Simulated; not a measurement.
**Ru: response to strain**

The reference is Ru in the hcp (Mg type) structure (space group P6_3/mmc, No. 194; a = 2.7218 Å, c = 4.2939 Å; relaxed with 0.1 eV smearing). Axes: x lies along a and z along c of the hexagonal cell.

Strains are applied to the cell and any free atomic positions relax; under biaxial strain the out-of-plane vector relaxes too.

All numbers come from PBE (plane waves to 420 eV, PAW, no SOC), earlier PAW set.

Notes on the quantities. pressure: mean of the normal stresses, compression positive.

| variant | volume per atom | pressure | space group |
|---|---|---|---|
| base | 13.77 Å³ | 0.0 GPa | P6_3/mmc (No. 194) |
| biaxial strain −2.48 %, plane normal [001], relaxed out of plane | 13.28 Å³ | 12.6 GPa | P6_3/mmc (No. 194) |
| biaxial strain −1.39 %, plane normal [001], relaxed out of plane | 13.49 Å³ | 6.6 GPa | P6_3/mmc (No. 194) |
| biaxial strain −0.47 %, plane normal [001], relaxed out of plane | 13.68 Å³ | 2.1 GPa | P6_3/mmc (No. 194) |
| isotropic strain +1.72 % | 14.50 Å³ | -14.1 GPa | P6_3/mmc (No. 194) |
| isotropic strain +5.56 % | 16.20 Å³ | -33.8 GPa | P6_3/mmc (No. 194) |
| uniaxial strain ε_xx = −1.29 % | 13.60 Å³ | 4.1 GPa | Cmcm (No. 63) |
| uniaxial strain ε_yy = −5.91 % | 12.96 Å³ | 22.8 GPa | Cmcm (No. 63) |
| uniaxial strain ε_yy = −0.62 % | 13.69 Å³ | 1.9 GPa | Cmcm (No. 63) |
| tensor shear ε_yz = +1.56 % | 13.77 Å³ | 0.3 GPa | C2/m (No. 12) |

Whether these cells are dynamically stable was not tested. The final runs are not spin-polarised.

The program is a code for electronic structure.
